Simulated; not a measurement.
Surface: beta-cristobalite SiO2(111) with single silanols, 2x2 cell, lowest Si atoms H-capped and held; cell 10.3 x 10.3 Å at 60°; in-plane lattice constant set by hand; about 7 Å thick over its heavy atoms, 24 atoms held. Calculation: PBE-D3(BJ) (plane waves to 420 eV, PAW). Sampling: 1x1x1 k points. Some slab states, those with an expected open shell, are spin-polarised and the others are not. No spin-orbit coupling. A thicker slab, a larger cell or a denser mesh can move such energies by a tenth of an eV or more. Energies are static: no zero-point or thermal part. Relaxed states are local minima reached from one prepared geometry each.

One Br a cell is brought to beta-cristobalite SiO2(111) with single silanols. Relaxed result near the molecule:

```csv
atom,x (Å),y (Å),z (Å)
O(48),4.813,8.563,9.160
H(49),4.822,9.258,9.835
H(51),7.102,4.682,9.844
H(53),3.079,4.814,9.727
Br(a0),5.096,6.436,10.647
```

Q: What is the adsorption energy against the free Br and the slab before, and how much of it is dispersion?

A: -0.50 eV (negative: bound); the D3 term gives -0.17 eV of it, the free Br being spin-polarised. Its closest contact to the surface is Br(a0) to O(48) at 2.61 Å.

The cristobalite slab is an idealised model of a hydroxylated silica surface, not a relaxed bulk phase.
